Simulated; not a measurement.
```
CELL_PARAMETERS angstrom
      4.17426    -0.01201     5.17607
     -5.05703     5.10270    -0.00223
     -5.04761    -5.09337     0.01377
ATOMIC_POSITIONS crystal
  Ta 0.71719 0.94078 0.48760
  Hf 0.71044 0.44882 0.98378
  Ta 0.28856 0.55298 0.01788
  Hf 0.28568 0.05795 0.51264
  Hf 0.79454 0.02130 0.06507
  Ta 0.78065 0.50712 0.55123
  Ta 0.22034 0.48332 0.43945
  Hf 0.20788 0.98872 0.94467
  N  0.97278 0.13622 0.40540
  O  0.98075 0.63756 0.88442
  N  0.03569 0.37503 0.11129
  O  0.01598 0.84983 0.60728
  N  0.53462 0.61363 0.35903
  O  0.51556 0.10525 0.86711
  O  0.46630 0.88498 0.13905
  N  0.48555 0.40122 0.62974
  O  0.35113 0.79798 0.48166
  O  0.34405 0.31225 0.97674
  O  0.64866 0.69712 0.02346
  O  0.65068 0.19153 0.51483
  O  0.15349 0.52590 0.69883
  O  0.14573 0.01380 0.19102
  O  0.84791 0.98351 0.79490
  O  0.84584 0.47323 0.31292
```

All values below come from r2SCAN (plane waves to 500 eV, PAW). No spin–orbit coupling; the runs are not spin-polarised. Its k-point mesh 4×4×4, Fermi–Dirac width 0.01 eV.

Question: Give the composition and order of this alloy cell, and its volume and bond lengths.

Answer: A 24-atom cell of (Hf,Ta)O(O,N) started in the baddeleyite structure, site fractions Hf 0.500, Ta 0.500, O 0.500, N 0.500, short-range order 0.00 among the nearest mixed sites of the first mixed sublattice (0 is random, a negative value favours unlike neighbours), space group P1 at the end.
```
Quantity                                                                                         Value
--------------------------------------------------------  --------------------------------------------
volume per atom                                                                               11.12 Å³
Hf–O bonds (within 1.22 times the sum of covalent radii)  2.130 Å on average, from 2.006 to 2.266 (22)
O–Ta bonds (within 1.22 times the sum of covalent radii)  2.097 Å on average, from 1.943 to 2.218 (18)
N–Ta bonds (within 1.22 times the sum of covalent radii)  2.095 Å on average, from 1.996 to 2.232 (10)
Hf–N bonds (within 1.22 times the sum of covalent radii)   2.207 Å on average, from 2.144 to 2.255 (6)
```
